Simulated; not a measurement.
The slab is Si(111) 1x1 surface, 6 top atoms, 3 bilayers, bottom bilayer H-capped and fixed, every top atom capped by H; cell 11.5 x 6.6 Å; about 7 Å thick over its heavy atoms, 18 atoms held. Computed with PBE-D3(BJ) (plane waves to 420 eV, PAW). k mesh 1 x 2 x 1. The slab states were run without spin polarisation. Results hold for this slab, coverage and mesh. No zero-point or entropy terms are included. Relaxed states are local minima reached from one prepared geometry each.

One Cl2 a cell is brought to Si(111):H. Relaxed result near the molecule:

| atom | x (Å) | y (Å) | z (Å) |
|---|---|---|---|
| Si(1) | 1.903 | 3.356 | 9.439 |
| H(15) | 1.778 | 3.435 | 10.970 |
| H(30) | 3.844 | -0.040 | 11.025 |
| H(31) | 5.815 | 3.386 | 11.014 |
| Cl(u0) | 3.179 | 2.637 | 12.145 |
| Cl(u1) | 4.581 | 1.829 | 13.450 |

What is the adsorption energy against the free Cl2 and the slab before, and how much of it is dispersion?

-0.31 eV (negative: bound); the D3 term gives -0.27 eV of it. Closest contact: Cl(u0)...H(15) 2.00 Å, nearly in line with the Cl-Cl bond. It is a halogen-bond contact to the hydridic H of Si-H, not a hydrogen bond.
